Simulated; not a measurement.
Starting geometry of a relaxation of a model of amorphous Si30N40B, as a machine-learned potential (CHGNet) left it. It is a model cell: composition and starting density were chosen by hand, and all elements were melted together. Formal charges leave 3 electrons over.

```
BN40Si30
1.0
    9.28556     0.00000     0.00000
    0.00000     9.28556     0.00000
    0.00000     0.00000     9.28556
Si N B
30 40 1
Direct
  0.02887   0.17141   0.76001
  0.31615   0.88796   0.40497
  0.06563   0.70513   0.36629
  0.66016   0.52534   0.06316
  0.40807   0.50388   0.84463
  0.67767   0.71121   0.85069
  0.95530   0.67523   0.05371
  0.86530   0.43983   0.84527
  0.74024   0.04497   0.31475
  0.31519   0.32149   0.58147
  0.82230   0.54372   0.32476
  0.57696   0.73252   0.32685
  0.01943   0.18105   0.12279
  0.70838   0.21676   0.09595
  0.81699   0.69446   0.57937
  0.27184   0.16195   0.29576
  0.14747   0.39519   0.00644
  0.29881   0.63383   0.55718
  0.18586   0.89997   0.13134
  0.16201   0.69074   0.87358
  0.10554   0.41264   0.35757
  0.54858   0.01653   0.87674
  0.79222   0.98048   0.67069
  0.44532   0.74681   0.02838
  0.08392   0.86952   0.62413
  0.32506   0.07330   0.65221
  0.49774   0.99924   0.17529
  0.27423   0.19599   0.87896
  0.62777   0.17425   0.58369
  0.84250   0.39035   0.57801
  0.76478   0.36594   0.98893
  0.55898   0.83512   0.90836
  0.08566   0.21333   0.94162
  0.78737   0.66196   0.99402
  0.96933   0.77909   0.50818
  0.36818   0.04470   0.82925
  0.56754   0.10794   0.03534
  0.39690   0.03794   0.33042
  0.08563   0.35741   0.17616
  0.22457   0.96423   0.54781
  0.63634   0.89997   0.25751
  0.15105   0.07572   0.18587
  0.90708   0.29709   0.72501
  0.83508   0.54194   0.68529
  0.75235   0.04968   0.50030
  0.58193   0.54747   0.87447
  0.20223   0.21803   0.69980
  0.97796   0.99851   0.71747
  0.44543   0.19063   0.57910
  0.18056   0.56949   0.42570
  0.04124   0.53291   0.92755
  0.18403   0.72612   0.69588
  0.17960   0.82452   0.29700
  0.32408   0.36156   0.94229
  0.35941   0.48660   0.65676
  0.07934   0.80756   0.00085
  0.66623   0.09166   0.75190
  0.32110   0.63978   0.93932
  0.93285   0.42091   0.42140
  0.67836   0.33728   0.50829
  0.74796   0.80508   0.70453
  0.22524   0.28705   0.42130
  0.69990   0.44405   0.24045
  0.42555   0.74501   0.45719
  0.71721   0.65867   0.42806
  0.85700   0.10915   0.15660
  0.95229   0.64230   0.23315
  0.63751   0.19841   0.27540
  0.53014   0.64499   0.16124
  0.36358   0.89754   0.09046
  0.66440   0.33155   0.34568
```

Level of theory: PBE, scalar-relativistic without spin-orbit coupling (plane waves to 420 eV, PAW). Sampling: the zone centre alone; Fermi-Dirac width 0.02 eV; collinear spin, started from a total moment of 1 μB (at the end a net moment of 1.0 μB). The cell may change its volume, not its shape.

Bonds are counted up to Si-Si 2.60 Å, Si-N 2.24 Å, Si-B 2.28 Å, N-N 1.70 Å, N-B 1.86 Å, B-B 1.97 Å. Two cations that share two anions don't count as bonded, nor two that share one unless they lie closer than Si-Si 2.38 Å, Si-B 2.09 Å, B-B 1.80 Å.

### Question
What does the relaxation do?

### Answer
The energy falls by 59 meV/atom in 26 steps, and the largest force component goes from 2.46 to 0.008 eV/Å. The run converged. The volume changes by +3.0 %, to 824.6 Å³ (the energy change holds a step of up to some meV/atom where a fresh plane-wave basis is taken at the new cell). Stress components of up to 4.3 GPa stay. Mean coordination at one set of cut-offs (Si-Si bonds count too, and the rise for Si is a new bond between Si16 and Si28): Si 4.00 to 4.07, N 3.08 to 3.08, B 3.00 to 3.00.

### Question
Which 6 atoms move most, and how (Å, apart from the cell's own change and a common shift)?

### Answer

```json
[
 {"atom": "Si28", "dx": "0.88", "dy": "-0.13", "dz": "1.12"},
 {"atom": "Si16", "dx": "0.12", "dy": "0.22", "dz": "-0.40"},
 {"atom": "N34", "dx": "0.13", "dy": "-0.27", "dz": "-0.19"},
 {"atom": "N33", "dx": "-0.31", "dy": "0.08", "dz": "0.02"},
 {"atom": "Si26", "dx": "-0.11", "dy": "0.11", "dz": "0.24"},
 {"atom": "N62", "dx": "0.12", "dy": "0.12", "dz": "-0.16"}
]
```
